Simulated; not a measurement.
# A computed series for ZnSnP2: pressure series

The parent structure is ZnSnP$_{2}$ in the chalcopyrite structure (space group I-42d, No. 122).

```xyz
8
Lattice="-2.8256 2.8256 5.6636 2.8256 -2.8256 5.6636 2.8256 2.8256 -5.6636" Properties=species:S:1:pos:R:3 pbc="T T T"
Zn     0.0000     2.8256     2.8318
Zn     0.0000     0.0000     0.0000
Sn     2.8256     0.0000     2.8318
Sn     0.0000     0.0000     5.6636
P      1.4128     1.2901    -1.4159
P      1.4128     1.5355     4.2477
P      1.5355    -1.4128     7.0795
P      1.2901     4.2384     1.4159
```

Cell and atoms are relaxed at each pressure.

Level of theory: r2SCAN, spin-orbit coupling left out, earlier PAW set.

```
pressure (GPa)  volume per atom (Å³/atom)
--------------  -------------------------
-2                                 23.277
-1                                      ?
0                                  22.609
1.8                                22.089
4.2                                21.484
9                                  20.490
18                                 19.103
45                                 16.600
60                                 15.698
```

### Question
Fit the third-order Birch–Murnaghan form P(V) = (3B₀/2)[(V₀/V)^(7/3) − (V₀/V)^(5/3)]·[1 + (3/4)(B₀′ − 4)((V₀/V)^(2/3) − 1)] (squares taken in P) to the rows shown and predict the withheld row.

### Answer
Least squares on the printed values gives V₀ = 22.607 Å³/atom, B₀ = 74.1 GPa, B₀′ = 4.3; this predicts 22.924 Å³/atom, and the run gives 22.929 Å³/atom, 0.005 higher.

Load acts through the strain it causes; cell and atoms are relaxed under it. Whether these cells are dynamically stable was not tested. Competing high-pressure phases were not computed.
